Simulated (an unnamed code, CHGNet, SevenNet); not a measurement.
## Ni3Sn4 (C2/m, No. 12, 7 atoms in the cell; start mp-20174): properties by level of theory

```
level (code)     equilibrium volume per atom (Å³/atom)  enthalpy of formation (eV/atom)
---------------  -------------------------------------  -------------------------------
CHGNet 0.3.0                                     18.24                           -0.286
CHGNet-r²SCAN                                    17.86                           -0.225
SevenNet-l3i5                                    18.23                           -0.262
LDA (unnamed code)                                     16.97                           -0.285
PBE (unnamed code)                                     18.36                           -0.241
PBEsol (unnamed code)                                  17.48                           -0.274
```

Caveats: the relaxation could not lower the start's symmetry, so the cell can be a saddle point above a distorted one (CHGNet 0.3.0, CHGNet-r²SCAN, SevenNet-l3i5, LDA, PBE, PBEsol). The unnamed code's density-functional and Hartree–Fock values are scalar-relativistic unless marked +SOC, with PAW data made under PBE.

The crystal itself was run without spin with LDA, PBE, PBEsol; a magnetic state was not tried in these runs.

Computed values are for the static lattice.

A start named mp-… is a Materials Project structure, which need not be a measured phase.

The unnamed code is a first-principles code.
